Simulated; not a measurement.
ZrSe2: response to strain

Base system: ZrSe2 in the CdI2 type structure (space group P-3m1, No. 164; a = 3.660 Å, c = 5.841 Å; layered, stacked along the Cartesian z axis; relaxed with 0.1 eV smearing). Axes: x lies along a and z along c of the hexagonal cell.

Strains are applied to the cell and any free atomic positions relax.

Level of theory: PBEsol-D3(BJ), PAW, 420 eV (no spin-orbit coupling).

Notes on the quantities. pressure: mean of the normal stresses, compression positive; energy relative to the base: free energy F.

| case | largest internal atomic displacement | volume per atom | pressure | energy relative to the base |
|---|---|---|---|---|
| base | – | 22.59 Å³ | 0.0 GPa | 0 meV/atom |
| uniaxial strain ε_zz = −3.00 % | 0.033 Å | 21.91 Å³ | 1.5 GPa | +6.1 meV/atom |
| uniaxial strain ε_zz = −2.50 % | 0.028 Å | 22.02 Å³ | 1.2 GPa | +4.1 meV/atom |
| uniaxial strain ε_zz = −2.00 % | 0.022 Å | 22.13 Å³ | 0.9 GPa | +2.6 meV/atom |
| uniaxial strain ε_zz = −1.50 % | 0.017 Å | 22.25 Å³ | 0.7 GPa | +1.4 meV/atom |
| uniaxial strain ε_zz = −1.00 % | 0.011 Å | 22.36 Å³ | 0.4 GPa | +0.6 meV/atom |
| uniaxial strain ε_zz = +0.50 % | below 0.01 Å | 22.70 Å³ | ___ | +0.1 meV/atom |
| uniaxial strain ε_zz = +1.00 % | 0.013 Å | 22.81 Å³ | -0.3 GPa | +0.6 meV/atom |
| uniaxial strain ε_zz = +1.50 % | 0.019 Å | 22.92 Å³ | -0.5 GPa | ___ |
| uniaxial strain ε_zz = +3.00 % | 0.038 Å | 23.26 Å³ | -0.9 GPa | ___ |

Q: Some entries are withheld; estimate them.

A: 
- uniaxial strain ε_zz = +0.50 %, pressure: -0.2 GPa
- uniaxial strain ε_zz = +1.50 %, energy relative to the base: +1.2 meV/atom
- uniaxial strain ε_zz = +3.00 %, energy relative to the base: +4.4 meV/atom

Whether these cells are dynamically stable was not tested. All final runs are without spin polarisation.
